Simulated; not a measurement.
Pressure series in ZnSnP2

Start from ZnSnP$_{2}$ in the chalcopyrite structure (space group I-42d, No. 122; a = 5.651 Å, c = 11.327 Å).

Cell and atoms are relaxed at each pressure.

Computed with r2SCAN (plane waves to 500 eV, PAW, spin-orbit coupling left out), earlier PAW set.

Computed cases, in order: pressure −2 GPa; pressure −1 GPa; 0 GPa (base); pressure 1.8 GPa; pressure 4.2 GPa; pressure 9 GPa; pressure 18 GPa; pressure 45 GPa; pressure 60 GPa.

Task: Between which two neighbouring cases does the gap turn between direct and indirect?

Result: Between pressure 1.8 GPa (1.36 eV, direct at Γ) and pressure 4.2 GPa (1.47 eV, indirect, Γ → M–S (33 % along)). The whole series: pressure −2 GPa: 1.09 eV, direct at Γ; pressure −1 GPa: 1.17 eV, direct at Γ; 0 GPa (base): 1.24 eV, direct at Γ; pressure 1.8 GPa: 1.36 eV, direct at Γ; pressure 4.2 GPa: 1.47 eV, indirect, Γ → M–S (33 % along); pressure 9 GPa: 1.37 eV, indirect, Γ → M–S (33 % along); pressure 18 GPa: 1.19 eV, indirect, Γ → M; pressure 45 GPa: 0.72 eV, indirect, Γ → M; pressure 60 GPa: 0.48 eV, indirect, Γ → M.

Load acts through the strain it causes; cell and atoms are relaxed under it. Stability against distortions was not tested. No other phases were tried under pressure.

The program is a first-principles code.
